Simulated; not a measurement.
H2O on the 1x1 (111) surface of fcc Ni, ferromagnetic, one in a 2x2 cell, energies for each (21.5 Å²). Energies are against H2O(g), without zero-point or thermal terms; each row is named by its start. No converged result for: 2 more starts.

Calculation: PBE (plane waves to 420 eV, PAW).

Set-up: 19 atoms, 6.0 Å thick at the start under the adsorbate (thin: gaps and levels are the slab's own); mesh 7x7x1; 0.1 eV smearing; dipole correction on; 8 atoms held, the rest relaxed; each run with such symmetry as its start has; spin-polarised, no spin-orbit, no U, no dispersion correction.

A negative adsorption energy means that the adsorbate is more stable on the surface than in its reference. Starts that drift may end in the same place. Heights count from the host atoms within 0.3 Å of the top one.

```tsv
starting site	E_ads (eV)	height (Å)	nearest host atom (Å)	bonded to	Δ work function (eV)	lateral drift (Å)	moment (μB)
hollow Ni-Ni-Ni over Ni at depth 4.0 Å	-0.23	2.37	Ni 2.28	Ni	-1.03	1.3	10.5
bridge Ni-Ni (span 2.5 Å)	-0.22	2.36	Ni 2.28	Ni	-1.02	1.1	10.5
```
